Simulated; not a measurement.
PbF2, pressure series

Base system: PbF$_{2}$ in the fluorite structure (space group Fm-3m, No. 225; a = 5.921 Å).

Cell and atoms are relaxed at each pressure.

The values are results of r2SCAN, PAW, 500 eV (no spin-orbit coupling), not measurements.

Notes on the quantities. enthalpy: H = E + PV relative to the base's energy.

| variant | volume per atom | band gap | enthalpy |
|---|---|---|---|
| base | 17.30 Å³ | 4.93 eV | – |
| pressure −2 GPa | 17.79 Å³ | 4.94 eV | -0.22 eV/atom |
| pressure −1 GPa | 17.53 Å³ | 4.94 eV | -0.11 eV/atom |
| pressure 1.8 GPa | 16.92 Å³ | 4.92 eV | +0.19 eV/atom |
| pressure 4.2 GPa | 16.48 Å³ | 4.90 eV | +0.44 eV/atom |
| pressure 9 GPa | 15.76 Å³ | 4.86 eV | +0.92 eV/atom |
| pressure 18 GPa | 14.75 Å³ | 4.76 eV | +1.78 eV/atom |
| pressure 30 GPa | 13.79 Å³ | 4.61 eV | +2.85 eV/atom |
| pressure 45 GPa | 12.92 Å³ | 4.41 eV | +4.09 eV/atom |
| pressure 60 GPa | 12.26 Å³ | 4.21 eV | +5.27 eV/atom |

With Pb present, leaving out spin-orbit coupling can change the band edges. Load acts through the strain it causes; cell and atoms are relaxed under it. Whether these cells are dynamically stable was not tested. Competing high-pressure phases were not computed.
